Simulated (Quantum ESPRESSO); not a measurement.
The steps of a band-structure calculation for Co₇Ge₄ (P-6m2, 11 atoms in the cell) with Quantum ESPRESSO.

Method: LDA (PZ), PSlibrary PAW (LDA) pseudopotentials (plane waves; Quantum ESPRESSO).

Step 1 (scf):

```fortran
&CONTROL
   calculation = 'scf'
   prefix = 'run'
   outdir = './out'
   pseudo_dir = './'
   tprnfor = .true.
   tstress = .true.
/
&SYSTEM
   ibrav = 0
   nat = 11
   ntyp = 3
   ecutwfc = 55
   ecutrho = 330
   occupations = 'smearing'
   smearing = 'cold'
   degauss = 0.0147
   nspin = 2
   starting_magnetization(1) = 0.333
/
&ELECTRONS
   conv_thr = 1.0d-9
   mixing_beta = 0.3
/
ATOMIC_SPECIES
Co1   58.9332  Co.pz-n-kjpaw_psl.1.0.0.UPF
Co2   58.9332  Co.pz-n-kjpaw_psl.1.0.0.UPF
Ge    72.6300  Ge.pz-n-kjpaw_psl.1.0.0.UPF
ATOMIC_POSITIONS {crystal}
Co1   0.00000000    0.00000000    0.88174000
Co1   0.00000000    0.00000000    0.11826000
Co1   0.00000000    0.00000000    0.37100000
Co1   0.00000000    0.00000000    0.62900000
Co2   0.66666667    0.33333333    0.50000000
Co1   0.33333333    0.66666667    0.76773000
Co1   0.33333333    0.66666667    0.23227000
Ge    0.66666667    0.33333333    0.73945000
Ge    0.66666667    0.33333333    0.26055000
Ge    0.33333333    0.66666667    0.00000000
Ge    0.33333333    0.66666667    0.50000000
K_POINTS {automatic}
3 3 1  0 0 0
CELL_PARAMETERS {bohr}
   7.46343552     0.00000000     0.00000000
  -3.73171776     6.46352476     0.00000000
   0.00000000     0.00000000    18.80674336
```

Step 2 (bands):

```fortran
&CONTROL
   calculation = 'bands'
   prefix = 'run'
   outdir = './out'
   pseudo_dir = './'
   verbosity = 'high'
/
&SYSTEM
   ibrav = 0
   nat = 11
   ntyp = 3
   ecutwfc = 55
   ecutrho = 330
   occupations = 'smearing'
   smearing = 'cold'
   degauss = 0.0147
   nbnd = 51
   nspin = 2
   starting_magnetization(1) = 0.333
/
&ELECTRONS
   conv_thr = 1.0d-9
   startingwfc = 'random'
   diago_thr_init = 1.0d-6
   diagonalization = 'cg'
/
ATOMIC_SPECIES
Co1   58.9332  Co.pz-n-kjpaw_psl.1.0.0.UPF
Co2   58.9332  Co.pz-n-kjpaw_psl.1.0.0.UPF
Ge    72.6300  Ge.pz-n-kjpaw_psl.1.0.0.UPF
ATOMIC_POSITIONS {crystal}
Co1   0.00000000    0.00000000    0.88174000
Co1   0.00000000    0.00000000    0.11826000
Co1   0.00000000    0.00000000    0.37100000
Co1   0.00000000    0.00000000    0.62900000
Co2   0.66666667    0.33333333    0.50000000
Co1   0.33333333    0.66666667    0.76773000
Co1   0.33333333    0.66666667    0.23227000
Ge    0.66666667    0.33333333    0.73945000
Ge    0.66666667    0.33333333    0.26055000
Ge    0.33333333    0.66666667    0.00000000
Ge    0.33333333    0.66666667    0.50000000
K_POINTS {crystal_b}
12
  0.00000000   0.00000000   0.00000000   9  ! G
  0.50000000   0.00000000   0.00000000   5  ! M
  0.33333333   0.33333333   0.00000000  11  ! K
  0.00000000   0.00000000   0.00000000   3  ! G
  0.00000000   0.00000000   0.50000000   9  ! A
  0.50000000   0.00000000   0.50000000   5  ! L
  0.33333333   0.33333333   0.50000000  11  ! H
  0.00000000   0.00000000   0.50000000   1  ! A
  0.50000000   0.00000000   0.50000000   3  ! L
  0.50000000   0.00000000   0.00000000   1  ! M
  0.33333333   0.33333333   0.00000000   3  ! K
  0.33333333   0.33333333   0.50000000   1  ! H
CELL_PARAMETERS {bohr}
   7.46343552     0.00000000     0.00000000
  -3.73171776     6.46352476     0.00000000
   0.00000000     0.00000000    18.80674336
```

Step 3 (bands.x):

```fortran
&BANDS
   prefix = 'run'
   outdir = './out'
   filband = 'bands.dat'
   lsym = .false.
/
```

Output of bands (abridged):

```
     file Co.pz-n-kjpaw_psl.1.0.0.UPF: wavefunction(s)  4S 3D renormalized
     file Co.pz-n-kjpaw_psl.1.0.0.UPF: wavefunction(s)  4S 3D renormalized

     Atomic positions and unit cell read from directory:
     ./out/run.save/

     Message from routine setup:
     using ibrav=0 with symmetry is DISCOURAGED, use correct ibrav instead
     G-vector sticks info
     --------------------
   [... lines left out ...]
     unit-cell volume          =     907.2392 (a.u.)^3
     atomic species   magnetization
   [... lines left out ...]
    13.9043  14.0314  14.3235  14.5084  15.0396  15.4917  15.5778  15.7556
    15.7613  15.9706  16.2509

   [... 60 blocks of this kind left out ...]

 ------ SPIN DOWN ----------

          k = 0.0000 0.0000 0.0000 (  6243 PWs)   bands (ev):

    -0.5767   0.7798   1.3578   3.7020   6.3496   7.5456   7.5456   7.9563
     7.9563   8.3095   8.4054   8.4377   8.4377   9.2508   9.2508   9.2680
     9.2680   9.5657   9.6072   9.6072  10.1441  10.1441  10.6555  10.6555
    10.8580  11.0195  11.2442  11.2442  11.4145  11.4145  11.5026  11.5026
    11.6930  11.8706  11.8706  12.0000  12.0000  12.3328  12.3328  13.1146
    13.9274  14.1649  15.0448  15.0450  15.1875  15.7224  15.7231  16.0127
    16.2031  16.2103  16.2290

          k = 0.0556 0.0321 0.0000 (  6241 PWs)   bands (ev):

    -0.5388   0.8139   1.3900   3.7002   6.3817   7.5240   7.5656   7.8593
     7.9723   8.2866   8.3651   8.4496   8.4516   9.2572   9.2652   9.2674
     9.2798   9.5207   9.6094   9.6326  10.1366  10.1490  10.6278  10.6440
    10.8679  11.0183  11.1994  11.2031  11.4311  11.4375  11.4694  11.4716
    11.6809  11.8726  11.8727  11.9884  11.9936  12.3141  12.3261  13.0988
    13.9175  14.1617  14.5788  14.7600  15.1635  15.6435  15.6728  15.9470
    15.9852  16.0269  16.3340

   [... 60 blocks of this kind left out ...]
```

Output of bands.x (abridged):

```
     Reading xml data from directory:

     ./out/run.save/
     file Co.pz-n-kjpaw_psl.1.0.0.UPF: wavefunction(s)  4S 3D renormalized
     file Co.pz-n-kjpaw_psl.1.0.0.UPF: wavefunction(s)  4S 3D renormalized

     G-vector sticks info
     --------------------
     sticks:   dense  smooth     PW     G-vecs:    dense   smooth      PW
     Sum        1273     847    253                91921    50087    7883

     Reading collected, re-writing distributed wavefunctions
     high-symmetry point:  0.0000 0.0000 0.0000   x coordinate   0.0000
     high-symmetry point:  0.5000 0.2887 0.0000   x coordinate   0.5774
     high-symmetry point:  0.3333 0.5774 0.0000   x coordinate   0.9107
     high-symmetry point:  0.0000 0.0000 0.0000   x coordinate   1.5774
     high-symmetry point:  0.0000 0.0000 0.1984   x coordinate   1.7758
     high-symmetry point:  0.5000 0.2887 0.1984   x coordinate   2.3531
     high-symmetry point:  0.3333 0.5774 0.1984   x coordinate   2.6865
     high-symmetry point:  0.0000 0.0000 0.1984   x coordinate   3.3531
     high-symmetry point:  0.5000 0.2887 0.1984   x coordinate   3.3531
     high-symmetry point:  0.5000 0.2887 0.0000   x coordinate   3.5515
     high-symmetry point:  0.3333 0.5774 0.0000   x coordinate   3.5515
     high-symmetry point:  0.3333 0.5774 0.1984   x coordinate   3.7500

     Plottable bands (eV) written to file bands.dat.gnu
     Bands written to file bands.dat

   JOB DONE.
```

The starting cell comes from a database of computed structures (which also holds hypothetical and non-ambient phases and stackings), without a prior relaxation at this level. The magnetic order is the one reached from the typed start; others were not searched systematically. The 3×3×1 mesh of the scf step is coarse for a magnetic metal, so the exchange splitting and the band positions aren't converged with the mesh; 7×7×3 is a denser choice. The bands step also warned of one or two eigenvalues not converged. With nspin = 2, bands.x writes only the spin-up bands by default; the spin-down bands need a second run with spin_component = 2 and another filband.
